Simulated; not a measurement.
**MgS, response to strain**

The parent structure is MgS in the rock salt structure (space group Fm-3m, No. 225).

```xyz
2
Lattice="0.0000 2.5646 2.5646 2.5646 0.0000 2.5646 2.5646 2.5646 0.0000" Properties=species:S:1:pos:R:3 pbc="T T T"
Mg     0.0000     0.0000     0.0000
S      2.5646     2.5646     2.5646
```

Cartesian axes are those of the cell as printed.

Strains are applied to the cell and any free atomic positions relax; under biaxial strain the out-of-plane vector relaxes too.

Method: LDA, without spin-orbit coupling.

Candidates:
(a) biaxial strain −1.67 %, plane normal [111], relaxed out of plane
(b) biaxial strain +2.08 %, plane normal [111], relaxed out of plane
(c) biaxial strain +0.42 %, plane normal [111], relaxed out of plane
(d) biaxial strain −0.83 %, plane normal [111], relaxed out of plane
(e) biaxial strain +0.83 %, plane normal [111], relaxed out of plane

### Question
Order them by out-of-plane strain, lowest first.

### Answer
(b) biaxial strain +2.08 %, plane normal [111], relaxed out of plane (-1.18 %), (e) biaxial strain +0.83 %, plane normal [111], relaxed out of plane (-0.47 %), (c) biaxial strain +0.42 %, plane normal [111], relaxed out of plane (-0.24 %), (d) biaxial strain −0.83 %, plane normal [111], relaxed out of plane (+0.47 %), (a) biaxial strain −1.67 %, plane normal [111], relaxed out of plane (+0.95 %)

No phonon test of stability was made.
